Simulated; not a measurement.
Starting structure for O on the 1x1 (110) surface of bcc W, one in a 3x3 cell, started at the site 'hollow W-W-W'.

```
CELL_PARAMETERS angstrom
      8.27303     0.00000     0.00000
     -2.75768     7.79988     0.00000
      0.00000     0.00000    26.00000
ATOMIC_POSITIONS crystal
  W  0.16667 0.16667 0.37289
  W  0.16667 0.50000 0.37289
  W  0.16667 0.83333 0.37289
  W  0.50000 0.16667 0.37289
  W  0.50000 0.50000 0.37289
  W  0.50000 0.83333 0.37289
  W  0.83333 0.16667 0.37289
  W  0.83333 0.50000 0.37289
  W  0.83333 0.83333 0.37289
  W  0.00000 0.00000 0.45653
  W  0.00000 0.33333 0.45653
  W  0.00000 0.66667 0.45653
  W  0.33333 0.00000 0.45653
  W  0.33333 0.33333 0.45653
  W  0.33333 0.66667 0.45653
  W  0.66667 0.00000 0.45653
  W  0.66667 0.33333 0.45653
  W  0.66667 0.66667 0.45653
  W  0.16667 0.16667 0.54347
  W  0.16667 0.50000 0.54347
  W  0.16667 0.83333 0.54347
  W  0.50000 0.16667 0.54347
  W  0.50000 0.50000 0.54347
  W  0.50000 0.83333 0.54347
  W  0.83333 0.16667 0.54347
  W  0.83333 0.50000 0.54347
  W  0.83333 0.83333 0.54347
  W  0.00000 0.00000 0.62711
  W  0.00000 0.33333 0.62711
  W  0.00000 0.66667 0.62711
  W  0.33333 0.00000 0.62711
  W  0.33333 0.33333 0.62711
  W  0.33333 0.66667 0.62711
  W  0.66667 0.00000 0.62711
  W  0.66667 0.33333 0.62711
  W  0.66667 0.66667 0.62711
  O  0.12500 0.20833 0.68942
```

Method: PBE (plane waves to 420 eV, PAW).

Set-up: 37 atoms, 6.6 Å thick at the start under the adsorbate (thin: gaps and levels are the slab's own); mesh 4x4x1; 0.1 eV smearing; dipole correction on; 18 atoms held, the rest relaxed; symmetry of the start imposed; no spin, no spin-orbit, no U, no dispersion correction. Held atoms (counted from 1): 1, 2, 3, 4, 5, 6, 7, 8, 9, 10, 11, 12, 13, 14, 15, 16, 17, 18.

Which atoms move most when this structure relaxes, how far, and what energy is gained?

the energy falls by 1.08 eV. At the end it is bonded to 3 W. In PBE it is, or lies within 0.03 eV of, the lowest of the starts that converged. Moves over a fifth of the largest (Å, atoms counted from 1):

```json
[
 {"atom": "O37", "Δx": "-0.06", "Δy": "0.04", "Δz": "-0.39"},
 {"atom": "W31", "Δx": "0.07", "Δy": "-0.05", "Δz": "-0.01"}
]
```

Path of the relaxation:

```
step  E − E_final (eV)  largest force component (eV/Å)
----  ----------------  ------------------------------
1                1.078                           4.004
2                0.200                           1.930
3                0.019                           0.322
4                0.006                           0.084
5                0.000                           0.031
6                0.000                           0.016
```
